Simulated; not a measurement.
Here is the system:

End structure of the (21-31) surface of hexagonal (lonsdaleite) Ge in its 1x1 cell, outermost plane spacing 0.22 Å in the ideal cut (in the relaxation 2 Ge–Ge bonds formed):

```xyz
36
Lattice="7.8253 0.0000 0.0000 -2.5581 9.3630 0.0000 0.0000 0.0000 27.5000" Properties=species:S:1:pos:R:3 pbc="T T T"
Ge     3.4312     6.0060     8.1776
Ge     0.8191     9.1679     8.2100
Ge     1.2949     6.9320     9.0919
Ge     1.3125     0.3460     9.3871
Ge     4.5092     8.2546     9.3069
Ge     5.5835     2.8803     9.8622
Ge     5.1641     0.4356     9.8723
Ge     3.5347     4.2498    10.0902
Ge     1.6963     2.5220    10.6885
Ge    -0.1060     6.1657    10.9884
Ge    -0.4118     3.7175    11.2858
Ge     5.5820     7.4061    11.4544
Ge     3.8432     5.6903    12.1263
Ge     4.5753     0.0705    12.2914
Ge     1.7085     6.9623    12.5548
Ge     2.4443     1.2879    12.7642
Ge    -1.8762     8.9838    13.3458
Ge     6.7229     3.2626    13.6574
Ge     6.3696     0.8177    13.8426
Ge     4.5854     4.4595    14.1542
Ge     2.8229     2.7924    14.7358
Ge     1.0007     6.4810    14.9452
Ge     0.6919     4.0099    15.2086
Ge    -1.1340     7.7530    15.3737
Ge     4.9524     6.0373    16.0456
Ge     5.6790     0.3629    16.2142
Ge     2.8152     7.2776    16.5116
Ge     3.5709     1.5584    16.8115
Ge    -0.8255     9.1935    17.4098
Ge     0.1031     3.6448    17.6277
Ge     7.5090     1.2000    17.6378
Ge     6.0252     5.1887    18.1931
Ge     3.9547     3.7343    18.1129
Ge     1.4143     6.5113    18.4081
Ge     1.8900     4.2754    19.2900
Ge    -0.7220     7.4373    19.3224
```

Slab: 36 atoms, 11.1 Å thick at the start; k 4x3x1, smearing 0.025 eV, dipole-corrected; all atoms relaxed; symmetry of the start imposed; no spin (no spin-polarised run to compare, though such a face may carry moments), no spin-orbit, no U. Its gap by band count is narrow, 0.10 eV on this mesh, and the smearing reaches across it.

Problem. What surface energy (mean of both faces) does PBE give?

Solution. 56 meV/Å^2
